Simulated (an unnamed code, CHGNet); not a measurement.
## Zn (hcp), prismatic {10-10} plane, cut in the gap of 1.52 Å, slip along 1/3<11-20>

One fault in a tilted periodic cell of 12 layers (13.703 Å high, held); atoms relax along the normal alone, which with the held height raises the peaks somewhat. Slip vector 2.637 Å long. Levels: PBE (unnamed code, plane waves, PAW) and the machine-learned potential CHGNet 0.3.0.

Spin-orbit coupling is left out.

```
fraction of slip  CHGNet γ (mJ/m²)  PBE γ (mJ/m²)
----------------  ----------------  -------------
0.000                            0              0
0.083                           14             53
0.167                           54            185
0.250                           96            [?]
0.333                          131            476
0.417                          154            564
0.500                          161            [?]
0.583                          154            564
0.667                          131            478
0.750                           96            [?]
0.833                           54            184
0.917                           14             49
```

Task: Some entries are withheld; supply them.

Result: 
- 0.250, PBE γ (mJ/m²): 341
- 0.500, PBE γ (mJ/m²): 593
- 0.750, PBE γ (mJ/m²): 342

At the PBE peak CHGNet gives 27 % of the PBE energy.
